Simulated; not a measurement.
Registries of Sc-slab on WSe2 (WSe2 trigonal-prismatic (1H); layers strained to one cell); energies are over the lowest registry tried, which need not be among these:

A. antiparallel, shifted by (2/3,1/3), started at 2.9 Å; facing Sc over the Se layer's hollow that has W beneath
B. parallel, shifted by (2/3,1/3), started at 2.9 Å; facing Sc over the Se layer's empty hollow (no W beneath)
C. parallel, no shift, started at 2.9 Å; facing Sc over the Se layer's hollow that has W beneath
D. parallel, shifted by (1/3,2/3), started at 2.9 Å; facing Sc atop Se

Level of theory: PBE+D3(BJ) (plane waves to 420 eV, PAW). Spin–orbit coupling is left out; with elements this heavy it can move edges by tenths of an eV. A dipole correction is on.

Order them by energy over the lowest registry, lowest first.

A (0.0 meV/Å²), C (1.2 meV/Å²), B (39.9 meV/Å²), D (48.2 meV/Å²)
